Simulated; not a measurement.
**Point defects in WC**

The reference is a 16-atom supercell of WC (space group P-6m2, No. 187) at its relaxed geometry.

```xyz
16
Lattice="5.8439 0.0000 -2.8473 -2.9220 5.0610 0.0000 1.4610 -2.5305 5.6946" Properties=species:S:1:pos:R:3 pbc="T T T"
W      0.0000     0.0000     0.0000
W      0.0000     0.0000     2.8473
W     -1.4610     2.5305     0.0000
W     -1.4610     2.5305     2.8473
W      2.9220     0.0000     0.0000
W      2.9220     0.0000     2.8473
W      1.4610     2.5305     0.0000
W      1.4610     2.5305     2.8473
C      1.4610     0.8435     1.4236
C      1.4610     0.8435     4.2709
C      0.0000     3.3740     1.4236
C      2.9220    -1.6870     4.2709
C      4.3829     0.8435     1.4236
C      2.9220     3.3740    -1.4236
C      5.8439    -1.6870     1.4236
C      4.3829     0.8435    -1.4236
```

One neutral defect a cell, atoms relaxed at fixed cell.

Level of theory: DFT with PBE, PAW potentials and a 420 eV plane-wave cutoff, no spin-orbit coupling, earlier PAW set.

```tsv
change	largest displacement of a host atom from its site in the perfect cell	energy gained by relaxation	pressure
perfect supercell	–	–	0.0 GPa
Sn on a W site, symmetric start	0.13 Å	0.82 eV	11.6 GPa
Re on a W site, symmetric start	0.01 Å	0.01 eV	-2.7 GPa
Cr on a W site	[?]	–	[?]
Sn on a C site, symmetric start	0.25 Å	6.40 eV	44.2 GPa
```

Some entries are withheld; estimate them.


- Cr on a W site, largest displacement of a host atom from its site in the perfect cell: 0.03 Å
- Cr on a W site, pressure: -8.1 GPa

The magnetic state is the one reached from the starting moments; the real material's order can differ, and small cells can't hold many antiferromagnetic ones. In so small a cell the defect repeats every few ångströms: this is an ordered compound, not a dilute defect. Defects with a symmetric start kept the site's symmetry and may sit on a saddle; the others started slightly shaken. Seeded moments were not kept for Cr on a W site. Spin-polarised in the final run: Cr on a W site; the other runs are not.
